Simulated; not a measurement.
Worked example: self-consistent single point of NiAl (P1, 2 atoms in the cell) in the unnamed code.

Computed with PBEsol, PAW files made with PBE (plane waves; the unnamed code).

```xyz
2
Lattice="2.8900 0.0000 0.0000 0.0000 2.8900 0.0000 0.0000 0.0000 2.8900" Properties=species:S:1:pos:R:3 pbc="T T T"
Al     1.4462     1.4444     1.4512
Ni    -0.0012     0.0006    -0.0062
```

Reference input (self-consistent single point, DFT, PBE, plane waves, PAW files): kpoints.mp_grid.grid = 11 11 11; hamiltonian.xc = pbe; hamiltonian.pseudopotentials = {kind: paw} (an earlier, softer set of the program's PAW files); scf.occupations.method = cold; scf.occupations.width = 0.1 eV. This run's input differs from it in these lines:

Unnamed-code input:
```diff
@@ -11,3 +11,3 @@
 hamiltonian:
-  xc: pbe
+  xc: pbesol
   pseudopotentials: { paw: { folder: ./paw }, kind: paw }
```

Log, with long lists cut:

```
SCF iter   1: F=—  HF=-6331.245862 eV  |F-HF|=—  |Δ(HF+E_count)|=         —  Δρ=8.40e-2  dr2=1.68e0  ethr=3.10e-3  ⟨swp⟩=4.1  Hψ=44299  notcnv=0
all-band conjugate gradients solve this SCF's bands
preconditioner: auto → none
SCF iter   2: F=—  HF=-6331.078135 eV  |F-HF|=—  |Δ(HF+E_count)|=   1.68e-1  S|Δr|=    0.00e0  Δρ=5.99e-2  dr2=9.41e-1  ethr=3.10e-3  ⟨swp⟩=2.0  Hψ=17966  notcnv=0  defer=232
   [... lines left out ...]
SCF iter   5: F=—  HF=-6330.858520 eV  |F-HF|=—  |Δ(HF+E_count)|=   1.34e-4  S|Δr|=    0.00e0  Δρ=5.61e-4  dr2=3.65e-5  ethr=1.84e-5  ⟨swp⟩=2.2  Hψ=13134  notcnv=0  defer=232
SCF iter   6: F=—  HF=-6330.858517 eV  |F-HF|=—  |Δ(HF+E_count)|=   3.39e-6  S|Δr|=    0.00e0  Δρ=1.21e-4  dr2=2.23e-6  ethr=1.74e-7  ⟨swp⟩=2.5  Hψ=16274  notcnv=0  defer=232
SCF iter   7: F=-6330.858516 eV  HF=-6330.858516 eV  |F-HF|=8.70e-8  |Δ(HF+E_count)|=   2.69e-7  S|Δr|=    0.00e0  Δρ=1.94e-5  dr2=7.85e-8  ethr=4.76e-10  ⟨swp⟩=5.0  Hψ=43755  notcnv=0
SCF 1 converged in 7 iterations: F = -6330.858516 eV  dr2 = 7.85e-8
Stability not checked (fill_not_monotonic)
Free energy (F): -6330.858516 eV
Internal energy: -6330.858418 eV  (E = F + TS)
E sigma→0 (E₀):  -6330.858483 eV
Entropy (-TS):   -0.000099 eV (-0.049 meV/atom)
Fermi energy:    13.589380 eV
--- Forces (eV/Å), atoms counted from 1 ---
  atom   1  Al    -0.01299956     0.00633922    -0.06818866
  atom   2  Ni     0.01300549    -0.00634213     0.06821956
--- Stress (GPa, compression-positive) ---
       -4.516475      -0.000369       0.003966
       -0.000369      -4.516285      -0.001934
        0.003966      -0.001934      -4.523098
  P = ⅓ Tr σ = -4.5186 GPa (-45.186 kbar)
  The stress holds the Pulay correction. Without it, at fixed plane waves, as pw.x and ABINIT print it: P = -4.5636 GPa
```

The run converged in 7 iterations. Against the reference run the pressure goes from 0.69 to -4.52 GPa and the largest force hardly changes (0.072 to 0.070 eV/Å).

The starting cell has typed, rounded lattice constants, without a prior relaxation at this level. Its atoms were displaced at random from the sites of space group no. 221. Spin polarisation is off. With a pressure of about -5 GPa the cell is away from its equilibrium volume at this level. The unnamed code's pressure includes its estimate of the finite-basis (Pulay) stress.
